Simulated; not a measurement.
Consider Pt vacancy in TiPt3 (Pm-3m), neutral cell. The step: a nearby Pt atom hops onto the vacant site; the atom moves 2.68 Å along (-0.48, 0.00, 0.48) of the unit cell; the moving atom starts with neighbours 2 Pt at 2.76, Pt at 2.78, 3 Pt at 2.81, Pt at 2.84; 2 Ti at 2.72, 2 Ti at 2.83 Å and ends with 2 Pt at 2.76, Pt at 2.78, 3 Pt at 2.81, Pt at 2.84; 2 Ti at 2.72, 2 Ti at 2.83 Å. DFT values are from the program (plane-wave PAW, 420 eV unless said) in a cell of 32 host sites, spin-restricted, static, with no finite-size correction. Forms of the defect that were not tried may lie lower. The two ends of the hop are equivalent, so the barrier is the same both ways. For the PBE band: the saddle point's order was not checked, and it lies on a symmetry element of the cell, where a band can be held.

```csv
Level,Forward barrier (eV),Cost of the band or of the saddle's single point
"CHGNet universal potential (has no charge state), its own band",0.46,-
"PBE, a 2×2×2 k-point mesh shifted by half a step, band relaxed",1.64,around 14 core-minutes (rough)
"PBE, a 4×4×4 k-point mesh shifted by half a step, same geometries",1.72,about 5 core-minutes (a rough figure)
"r2SCAN at 500 eV, a 2×2×2 k-point mesh shifted by half a step, same geometries",___,roughly 120 core-seconds
```

### Question
What belongs in the gaps?

### Answer

- r2SCAN at 500 eV, a 2×2×2 k-point mesh shifted by half a step, same geometries, Forward barrier (eV): 1.59

The program is a quantum-chemistry and plane-wave code.
